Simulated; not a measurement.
Hf on the 1x1 (110) surface of bcc W, one in a 2x2 cell, energies for each (28.7 Å²). Energies are against an atom of hcp Hf, without zero-point or thermal terms; each row is named by its start. No converged result for: 1 more start.

Computed with PBE (plane waves to 420 eV, PAW).

Set-up: 17 atoms, 6.6 Å thick at the start under the adsorbate (thin: gaps and levels are the slab's own); mesh 6x6x1; 0.1 eV smearing; dipole correction on; 8 atoms held, the rest relaxed; each run with such symmetry as its start has; spin-polarised, no spin-orbit, no U, no dispersion correction.

A negative adsorption energy means that the adsorbate is more stable on the surface than in its reference. Starts that drift may end in the same place. Heights count from the host atoms within 0.3 Å of the top one.

```json
[
 {"starting site": "top W", "E_ads (eV)": "[?]", "height (Å)": "[?]", "nearest host atom (Å)": "W 2.38", "bonded to": "7 W", "Δ work function (eV)": "-1.71", "lateral drift (Å)": "0.0", "moment (μB)": "0.0"},
 {"starting site": "hollow W-W-W", "E_ads (eV)": "0.28", "height (Å)": "2.05", "nearest host atom (Å)": "W 2.65", "bonded to": "4 W", "Δ work function (eV)": "-2.17", "lateral drift (Å)": "0.6", "moment (μB)": "0.0"},
 {"starting site": "bridge W-W (span 3.2 Å)", "E_ads (eV)": "0.28", "height (Å)": "2.05", "nearest host atom (Å)": "W 2.65", "bonded to": "4 W", "Δ work function (eV)": "-2.17", "lateral drift (Å)": "0.0", "moment (μB)": "0.0"}
]
```

Fill in the missing entries.


- top W, E_ads (eV): 1.41
- top W, height (Å): 2.19
